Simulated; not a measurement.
# (GaAs)7/(CdS)7 wurtzite (11-20) superlattice on CdS (GaAs held in this type, which need not be the stable form)

A (11-20) superlattice of 7 layers of GaAs and 7 of CdS (both in the wurtzite type), in-plane lattice that of CdS; the cell holds Ga14As14Cd14S14 (GaAs held in this type, which need not be the stable form). Offsets are the edge of CdS less that of GaAs.

Levels used, each named beside its values: PBE (plane waves to 420 eV, PAW); HSE06 (plane waves to 420 eV, PAW). Geometries and values that name no level are of the first. Scalar-relativistic, without spin–orbit coupling; PBE gaps are too small against experiment. Its k-point mesh 4×5×1, Fermi–Dirac width 0.01 eV. HSE06 ran on meshes of its own (3×3×1, 3×3×5); its edges and gaps are taken over the mesh and over extra points off it, mostly where PBE has its edges.

period: 28.64 Å
in-plane lattice vector: 7.268 Å
strain of bulk GaAs held on this lattice, in plane and along the normal: +3.64 and +2.32 %, then -1.33 %
PBE gap of the superlattice over the mesh and listed points off it: 0.16 eV
HSE06 gap of the superlattice over the mesh and listed points off it: 0.91 eV
valence offset with the HSE06 line-up: -1.58 eV
conduction offset with the HSE06 line-up: +0.12 eV

```yaml
crystal:
  lattice:
    - [7.26807, 0.00000, 0.00000]
    - [0.00000, 6.82890, 0.00000]
    - [0.00000, 0.00000, 28.64373]
  atoms:
    - { symbol: Ga, position: [0.99910, 0.98747, 0.00020] }
    - { symbol: As, position: [0.98784, 0.35424, 0.99950] }
    - { symbol: Ga, position: [0.66757, 0.48747, 0.00020] }
    - { symbol: As, position: [0.67882, 0.85424, 0.99950] }
    - { symbol: Ga, position: [0.50701, 0.97989, 0.06844] }
    - { symbol: As, position: [0.48908, 0.35293, 0.06764] }
    - { symbol: Ga, position: [0.15966, 0.47989, 0.06844] }
    - { symbol: As, position: [0.17758, 0.85293, 0.06764] }
    - { symbol: Ga, position: [0.00320, 0.98086, 0.13748] }
    - { symbol: As, position: [0.99268, 0.35393, 0.13832] }
    - { symbol: Ga, position: [0.66347, 0.48086, 0.13748] }
    - { symbol: As, position: [0.67399, 0.85393, 0.13832] }
    - { symbol: Ga, position: [0.50245, 0.98119, 0.20761] }
    - { symbol: As, position: [0.49327, 0.35422, 0.20761] }
    - { symbol: Ga, position: [0.16421, 0.48119, 0.20761] }
    - { symbol: As, position: [0.17340, 0.85422, 0.20761] }
    - { symbol: Ga, position: [0.00320, 0.98086, 0.27775] }
    - { symbol: As, position: [0.99268, 0.35393, 0.27690] }
    - { symbol: Ga, position: [0.66347, 0.48086, 0.27775] }
    - { symbol: As, position: [0.67399, 0.85393, 0.27690] }
    - { symbol: Ga, position: [0.50701, 0.97989, 0.34678] }
    - { symbol: As, position: [0.48908, 0.35293, 0.34759] }
    - { symbol: Ga, position: [0.15966, 0.47989, 0.34678] }
    - { symbol: As, position: [0.17758, 0.85293, 0.34759] }
    - { symbol: Ga, position: [0.99910, 0.98747, 0.41503] }
    - { symbol: As, position: [0.98784, 0.35424, 0.41572] }
    - { symbol: Ga, position: [0.66757, 0.48747, 0.41503] }
    - { symbol: As, position: [0.67882, 0.85424, 0.41572] }
    - { symbol: Cd, position: [0.49974, 0.01134, 0.48605] }
    - { symbol: S, position: [0.51119, 0.39431, 0.48545] }
    - { symbol: Cd, position: [0.16692, 0.51134, 0.48605] }
    - { symbol: S, position: [0.15547, 0.89431, 0.48545] }
    - { symbol: Cd, position: [0.99246, 0.02131, 0.56035] }
    - { symbol: S, position: [0.00677, 0.39724, 0.56177] }
    - { symbol: Cd, position: [0.67420, 0.52131, 0.56035] }
    - { symbol: S, position: [0.65990, 0.89724, 0.56177] }
    - { symbol: Cd, position: [0.49612, 0.02245, 0.63490] }
    - { symbol: S, position: [0.50379, 0.39892, 0.63370] }
    - { symbol: Cd, position: [0.17054, 0.52245, 0.63490] }
    - { symbol: S, position: [0.16288, 0.89892, 0.63370] }
    - { symbol: Cd, position: [0.99820, 0.02098, 0.70761] }
    - { symbol: S, position: [0.00210, 0.39784, 0.70761] }
    - { symbol: Cd, position: [0.66846, 0.52098, 0.70761] }
    - { symbol: S, position: [0.66456, 0.89784, 0.70761] }
    - { symbol: Cd, position: [0.49612, 0.02245, 0.78033] }
    - { symbol: S, position: [0.50379, 0.39892, 0.78153] }
    - { symbol: Cd, position: [0.17054, 0.52245, 0.78033] }
    - { symbol: S, position: [0.16288, 0.89892, 0.78153] }
    - { symbol: Cd, position: [0.99246, 0.02131, 0.85488] }
    - { symbol: S, position: [0.00677, 0.39724, 0.85346] }
    - { symbol: Cd, position: [0.67420, 0.52131, 0.85488] }
    - { symbol: S, position: [0.65990, 0.89724, 0.85346] }
    - { symbol: Cd, position: [0.49974, 0.01134, 0.92918] }
    - { symbol: S, position: [0.51119, 0.39431, 0.92978] }
    - { symbol: Cd, position: [0.16692, 0.51134, 0.92918] }
    - { symbol: S, position: [0.15547, 0.89431, 0.92978] }
```
